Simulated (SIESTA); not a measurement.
**How far to go with shifted k-point meshes: PbI2 (P3m1, 3 atoms in the cell)**

```
PbI2
1.0
    2.29140    -3.96882     0.00000
    2.29140     3.96882     0.00000
    0.00000     0.00000     7.01490
Pb I
1 2
Direct
  0.00000   0.00000   0.00713
  0.33333   0.66667   0.26800
  0.66667   0.33333   0.73200
```

Method of the run: GGA PBE, numerical atomic orbitals DZP, PseudoDojo PBE standard norm-conserving potentials (rewritten from UPF to PSML) (SIESTA).

Base settings: XC.functional = GGA; XC.authors = PBE; potentials = PseudoDojo PBE standard; PAO.BasisSize = DZP; PAO.EnergyShift = 0.01 Ry; MeshCutoff = 350 Ry; kgrid.MonkhorstPack = 6 6 4; OccupationFunction = FD; ElectronicTemperature = 10 meV; MaxSCFIterations = 150.

Only quantities that move along the ladder and can be compared are tabulated.

The starting cell has typed, rounded lattice constants, without a prior relaxation at this level. Its lattice was rescaled by up to half a per cent. One atom was moved a little off its site on purpose. Values carry the incompleteness of an atom-centred basis.

| kgrid.MonkhorstPack | free energy less the last step's (meV/atom) | pressure (GPa) | largest difference of a force vector from the last step's (eV/Å) |
|---|---|---|---|
| 2 2 1 shifted by 0.5 0.5 0.5 | 5.26 | 0.17 | 0.040 |
| 2 2 2 shifted by 0.5 0.5 0.5 | -24.25 | -0.22 | 0.083 |
| 3 3 2 shifted by 0.5 0.5 0.5 | -1.71 | -0.03 | 0.007 |
| 4 4 2 shifted by 0.5 0.5 0.5 | -0.97 | -0.03 | 0.006 |
| 4 4 3 shifted by 0.5 0.5 0.5 | -0.82 | -0.03 | 0.005 |
| 5 5 3 shifted by 0.5 0.5 0.5 | -0.26 | -0.02 | 0.002 |
| 6 6 4 shifted by 0.5 0.5 0.5 | -0.07 | -0.02 | 0.000 |
| 7 7 4 shifted by 0.5 0.5 0.5 | -0.02 | -0.02 | 0.000 |
| 8 8 5 shifted by 0.5 0.5 0.5 | -0.01 | -0.02 | 0.000 |
| 9 9 5 shifted by 0.5 0.5 0.5 | 0.00 | -0.02 | 0.000 |
| 10 10 6 shifted by 0.5 0.5 0.5 | 0.00 | -0.02 | 0.000 |
| 11 11 6 shifted by 0.5 0.5 0.5 | 0.00 | -0.02 | 0.000 |
| 12 12 7 shifted by 0.5 0.5 0.5 | 0.00 | -0.02 | 0.000 |
| 13 13 8 shifted by 0.5 0.5 0.5 | 0.00 | -0.02 | 0.000 |
| 15 15 9 shifted by 0.5 0.5 0.5 | 0.00 | -0.02 | 0.000 |
| 16 16 9 shifted by 0.5 0.5 0.5 | 0.00 | -0.02 | 0.000 |
| 18 18 10 shifted by 0.5 0.5 0.5 | 0.00 | -0.02 | 0.000 |

Coarsest kgrid.MonkhorstPack that holds the pressure within 0.05 GPa of the last step, with all finer ones: 3 3 2 shifted by 0.5 0.5 0.5; the step before is off by 0.21 GPa.

Coarsest kgrid.MonkhorstPack that holds the free energy within 2 meV/atom of the last step, with all finer ones: 3 3 2 shifted by 0.5 0.5 0.5; the step before is off by 24 meV/atom.

Coarsest kgrid.MonkhorstPack that holds the forces within 0.02 eV/Å of the last step, with all finer ones: 3 3 2 shifted by 0.5 0.5 0.5; the step before is off by 0.083 eV/Å.
